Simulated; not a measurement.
## A computed series for ZnS: response to strain

Take ZnS in the zinc blende structure (space group F-43m, No. 216) as the base.

```
CELL_PARAMETERS angstrom
      0.00000     2.72172     2.72172
      2.72172     0.00000     2.72172
      2.72172     2.72172     0.00000
ATOMIC_POSITIONS crystal
  Zn 0.00000 0.00000 0.00000
  S  0.25000 0.25000 0.25000
```

Cartesian axes are those of the cell as printed.

Strains are applied to the cell and any free atomic positions relax; under biaxial strain the out-of-plane vector relaxes too.

Method: PBE (PAW, no SOC).

Candidates:
(a) biaxial strain −1.25 %, plane normal [111], relaxed out of plane
(b) biaxial strain −0.83 %, plane normal [111], relaxed out of plane
(c) biaxial strain −2.50 %, plane normal [111], relaxed out of plane

Order them by out-of-plane strain, highest first.

(c) biaxial strain −2.50 %, plane normal [111], relaxed out of plane (+1.54 %), (a) biaxial strain −1.25 %, plane normal [111], relaxed out of plane (+0.76 %), (b) biaxial strain −0.83 %, plane normal [111], relaxed out of plane (+0.51 %)

Stability against distortions was not tested.
